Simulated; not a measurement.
P, response to strain

Consider P in the black phosphorus structure (space group Cmce, No. 64; layered, stacked along the Cartesian y axis; relaxed with 0.1 eV smearing). PBEsol-D3(BJ) overbinds it: the relaxed cell is much denser than real black phosphorus, mainly through a far too short z axis, and is metallic where the real material is a semiconductor. The responses below are those of this collapsed cell.

```xyz
4
Lattice="1.6753 -4.9440 0.0000 1.6753 4.9440 0.0000 0.0000 0.0000 3.8195" Properties=species:S:1:pos:R:3 pbc="T T T"
P      1.6753    -3.8430     0.2152
P      1.6753     3.8430     3.6043
P      1.6753     1.1010     1.6946
P      1.6753    -1.1010     2.1249
```

Cartesian axes are those of the cell as printed.

Strains are applied to the cell and any free atomic positions relax; under biaxial strain the out-of-plane vector relaxes too. The strained plane (normal [001]) contains the stacking axis, so it is not the plane of the layers.

Calculations: PBEsol-D3(BJ) (PAW, no spin-orbit coupling).

Notes on the quantities. in-plane stress: mean in-plane stress (compression positive).

| case | volume per atom | in-plane stress |
|---|---|---|
| base | 15.82 Å³ | – |
| biaxial strain −4.94 %, plane normal [001], relaxed out of plane | 15.15 Å³ | +6.4 GPa |
| biaxial strain +3.61 %, plane normal [001], relaxed out of plane | 16.55 Å³ | -4.7 GPa |
| biaxial strain +3.72 %, plane normal [001], relaxed out of plane | 16.57 Å³ | -4.9 GPa |
| isotropic strain +0.83 % | 16.22 Å³ | – |

No phonon test of stability was made.
